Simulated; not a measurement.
Take BeTe in the rock salt structure (space group Fm-3m, No. 225; a = 5.3604 Å; a hypothetical phase, not in the database extracts checked) as the base.

The other end (x = 1) is BeSn in the rock salt structure (space group Fm-3m, No. 225; a hypothetical phase, not in the database extracts checked): 18.26 Å³/atom, gap zero; this end may not be an ambient phase.

Calculations: PBE, spin-orbit coupling left out.

For the base:

| Item | Result |
|---|---|
| Volume per atom | 19.25 Å³ |

Modification: a fraction x = 0.5 of the Te sites is given to Sn, ordered in a cell of 8 atoms (starting symmetry C2/m) and fully relaxed.

Tabulated Pauling electronegativity and covalent radius: Te 2.10, 1.38 Å; Sn 1.96, 1.39 Å.

Starting cell:

```xyz
8
Lattice="0.0000 -2.6570 -2.6570 -2.6570 -2.6570 5.3141 -5.3141 2.6570 -2.6570" Properties=species:S:1:pos:R:3 pbc="T T T"
Sn     0.0000     0.0000     0.0000
Te    -2.6570     0.0000    -2.6570
Sn    -2.6570    -2.6570     0.0000
Te    -5.3141     0.0000     0.0000
Be    -5.3141    -2.6570     0.0000
Be    -2.6570    -2.6570     2.6570
Be    -5.3141     0.0000    -2.6570
Be    -2.6570     0.0000     0.0000
```

Estimate the effect on the volume per atom and mixing energy.

The volume per atom drops by 0.52 Å³ to 18.73 Å³; the mixing energy is +0.02 eV/atom (to 0.01 eV only: unlike meshes or grids) (against an end that may be hypothetical).

These are small ordered cells, not random alloys; other orderings at the same x differ. No phonon test of stability was made. All final runs are without spin polarisation.
